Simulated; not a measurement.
# Quick settings and what they miss: SnTe (F-43m, 2 atoms in the cell)

Self-consistent single point.

```
CELL_PARAMETERS angstrom
      0.00000     3.61115     3.61115
      3.61115     0.00000     3.61115
      3.61115     3.61115     0.00000
ATOMIC_POSITIONS crystal
  Sn 0.00000 0.00000 0.00000
  Te 0.75000 0.75000 0.75000
```

Method: PBEsol, PAW files made with PBE (plane waves).

Base settings: basis.ecutwfc = 420 eV; kpoints.mp_grid.grid = 8 8 8; hamiltonian.xc = pbesol; hamiltonian.pseudopotentials = {kind: paw} (the program's default PAW files); scf.occupations.method = fermi_dirac; scf.occupations.width = 0.1 eV.

Tight run (finer mesh or higher cutoff; not a proven limit): basis.ecutwfc: 420 eV → 590 eV; kpoints.mp_grid.grid: 8 8 8 → 11 11 11; scf.convergence.dr2_threshold: default (1e-07 eV) → 1e-09 eV. It gave pressure -1.44 GPa.

Quick runs, as changes from the base:
- A: the base itself
- B: basis.ecutwfc: 420 eV → 210 eV; hamiltonian.xc: pbesol → lda [LDA (PW92)]
- C: basis.ecutwfc: 420 eV → 295 eV; kpoints.mp_grid.grid: 8 8 8 → 4 4 4; scf.occupations.method: fermi_dirac → gaussian; scf.occupations.width: 0.1 eV → 0.272 eV
- D: kpoints.mp_grid.grid: 8 8 8 → 4 4 4; scf.occupations.method: fermi_dirac → cold; scf.occupations.width: 0.1 eV → 0.136 eV
- E: basis.ecutwfc: 420 eV → 210 eV; kpoints.mp_grid.grid: 8 8 8 → 2 2 2; hamiltonian.xc: pbesol → lda [LDA (PW92)]

Energies are extrapolated to zero smearing width, which holds to low order in the width alone.

Dashes: energy of B, E, another energy zero.

† marks runs with another functional, U, potentials or spin treatment: their distance from the tight run is not a convergence error alone.

The count of work is k-points × plane waves × bands × iterations; it is no time. 

Pressures in the table are the program's without its Pulay estimate, at a fixed set of plane waves; the tight run's value above holds the estimate.

The starting cell comes from a database of computed structures (which also holds hypothetical and non-ambient phases and stackings), without a prior relaxation at this level. The run gives no clean gap (levels at the Fermi energy touch, overlap or are partly filled at this smearing), which alone does not show that the compound is a metal.

```tsv
run	energy less tight (meV/atom)	pressure less tight (GPa)	count of work / tight
A	0.4	-0.01	0.31
B†	–	-65.62	0.11
C	33.5	-2.06	0.043
D	-5.6	-0.26	0.084
E†	–	-70.33	0.0097
```

Among the runs at the tight run's level, the energy misses run from 0.4 to 33.5 meV/atom.

Left out of this page: 1 run of the series unsound by tests on forces, stress, charge or solver warnings.

Keys are those of the program.
